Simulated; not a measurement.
Base system: TaN (space group P-6m2, No. 187; a = 2.950 Å, c = 2.898 Å).

Method: PBE, PAW, cutoff 420 eV, spin-orbit coupling left out, earlier PAW set.

For the base:

| Quantity | Result |
|---|---|
| Band gap | zero |
| Lattice parameter a | 2.950 Å |

Now apply this change: cell and atoms relaxed at a pressure of 60 GPa.

**Question.** Estimate the effect on the band gap.

**Answer.** The band gap remains zero.

**Question.** What does the calculation give for the lattice parameter a after the change?

**Answer.** The lattice parameter a falls by 0.1365 Å to 2.814 Å.

The mesh was chosen for an insulator and is coarse for the gapless case. Spin-orbit coupling, missing from the scalar runs, can matter with Ta. Load acts through the strain it causes; cell and atoms are relaxed under it. Whether these cells are dynamically stable was not tested. Competing high-pressure phases were not computed. All final runs are without spin polarisation. This is not the structure that TaN has at room temperature and ambient pressure. A zero or small gap of TaN can be the functional's error rather than a property of the material.
